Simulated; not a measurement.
Band-edge transport in semiconductors and insulators: BaTiO$_{3}$ (Pm-3m) under several functionals (unnamed code without spin-orbit coupling). The PBE cell:

```cif
data_BaO3Ti
_chemical_formula_sum 'Ba1 Ti1 O3'
_space_group_name_H-M_alt 'P 1'
_space_group_IT_number 1
_cell_length_a 4.01925
_cell_length_b 4.01925
_cell_length_c 4.01925
_cell_angle_alpha 90.000
_cell_angle_beta 90.000
_cell_angle_gamma 90.000
loop_
_space_group_symop_operation_xyz
  'x, y, z'
loop_
_atom_site_label
_atom_site_type_symbol
_atom_site_fract_x
_atom_site_fract_y
_atom_site_fract_z
_atom_site_occupancy
Ba1 Ba 0.50000 0.50000 0.50000 1
Ti1 Ti 0.00000 0.00000 0.00000 1
O1 O 0.50000 0.00000 0.00000 1
O2 O 0.00000 0.50000 0.00000 1
O3 O 0.00000 0.00000 0.50000 1
```

```tsv
Functional	cell relaxed with	volume (Å³/atom)	band gap	electron conductivity mass	hole conductivity mass	Seebeck coefficient, n-type 1e19 cm⁻³
PBE	PBE	12.99	1.78 eV	0.71 mₑ	2.0 mₑ	-421 μV/K
PBEsol	PBEsol	12.51	1.82 eV	0.66 mₑ	1.91 mₑ	-408 μV/K
r2SCAN	PBEsol	12.51	2.22 eV	0.72 mₑ	1.92 mₑ	-421 μV/K
```

For the band gap, PBE gives 1.78 eV and r2SCAN 2.22 eV: PBE lies 20 % below.

Masses are for dilute carriers at 300 K, harmonic means over directions unless an axis is named. Seebeck coefficients are for the stated density at 300 K, with one relaxation time for all states and whether or not that doping can be reached. Spin-orbit coupling is left out.

BaTiO3 (Pm-3m) is not the form stable at room temperature and pressure; it is a metastable, high-pressure, high- or low-temperature or hypothetical form.
